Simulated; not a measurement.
Structures of equal composition on the (111)A surface of zinc-blende GaSb (Ga plane on top): 2x2 Mg adatom at H3; 2x2 Mg adatom at T4. The slabs share one bottom face, and each structure is named by its start. These are constructed structures in small cells; real faces may alloy, dewet or reconstruct in larger ones, and not all known structures of the face are among them. Slabs of about 15 Å with all that they carry, Fermi-Dirac smearing of 0.025 eV. Bottom of the slabs: H caps. Relaxed from the named starts with such symmetry as they have, on meshes of like density; energies extrapolated to zero smearing; no spin-orbit coupling, no U. Spin-polarised runs, if any, are marked in brackets, and their order is one that fits the cell; the others ran without spin.

Host crystal: zinc-blende GaSb, a metal or without a clear band gap (PBE, scalar-relativistic without spin-orbit coupling).

All values below come from PBE (plane waves to 420 eV, PAW).

Question: Order them by energy per 1x1 cell (lowest first) at the level PBE.

Answer: 2x2 Mg adatom at H3 (0.000 eV [spin start, no net moment], no gap over 0.04 eV on the mesh), 2x2 Mg adatom at T4 (0.024 eV (3 Ga–Mg bonds formed) [spin start, no net moment], no gap over 0.04 eV on the mesh)
